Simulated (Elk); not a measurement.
**Several settings converged on Ba (Im-3m, 1 atom in the cell)**

```yaml
crystal:
  lattice:
    - [-2.49745, 2.49745, 2.49745]
    - [2.49745, -2.49745, 2.49745]
    - [2.49745, 2.49745, -2.49745]
  atoms:
    - { symbol: Ba, position: [0.00000, 0.00000, 0.00000] }
```

Base method: PBE, all-electron FP-LAPW, Elk's shipped species files, default APW+lo basis (Elk 10.2.4).

Base settings: xctype = 20; swidth = 0.00367493 Ha; ngridk = 6 6 6; maxscl = 100.

**The density cutoff**

The second cell is the first with its lattice scaled by 0.98.

The mesh stays at the base's, so the ladder's end is converged at best in this setting alone.

Only quantities that move along the ladder and can be compared are tabulated.

| gmaxvr | free energy less the last step's (meV/atom) | energy of the compressed cell less the first (meV/atom) |
|---|---|---|
| 5 1/bohr | -8.89 | 10.56 |
| 5.6 1/bohr | -8.82 | 15.33 |
| 6.1 1/bohr | -5.14 | 15.29 |
| 7.1 1/bohr | 0.25 | 14.31 |
| 7.9 1/bohr | -0.10 | 14.44 |
| 8.7 1/bohr | -0.11 | 14.45 |
| 10 1/bohr | 0.00 | 14.46 |

Coarsest gmaxvr that holds the free energy within 2 meV/atom of the last step, with all finer ones: 7.1 1/bohr; the step before is off by 5.1 meV/atom.

Coarsest gmaxvr that holds the energy of the compressed cell less the first within 2 meV/atom of the last step, with all finer ones: 5.6 1/bohr; the step before is off by 3.9 meV/atom.

The energy difference between the two cells stays within 1 meV/atom of the last step's from 5.6 1/bohr on, the total only from 7.1 1/bohr on: much of the error is common to both cells and cancels.

Two neighbours can agree and both be off: 5 1/bohr and 5.6 1/bohr differ by 0.07 meV/atom in the free energy, yet lie about 8.8 meV/atom from the last step.

**The setting lmaxo**

The mesh stays at the base's, so the ladder's end is converged at best in this setting alone.

Only quantities that move along the ladder and can be compared are tabulated.

```tsv
lmaxo	free energy less the last step's (meV/atom)
3	-3.22
4	-0.64
5	-0.38
7	-0.08
8	0.00
```

Coarsest lmaxo that holds the free energy within 2 meV/atom of the last step, with all finer ones: 4; the step before is off by 3.2 meV/atom.

On the base run: the starting cell has typed, rounded lattice constants, without a prior relaxation at this level. Its lattice was rescaled by up to half a per cent. Values depend on the basis (sphere radii, cutoffs, local orbitals), which need not be converged.

Left out of this page: 2 runs of the series outside the window shown, repeating another row's setting, or not comparable.
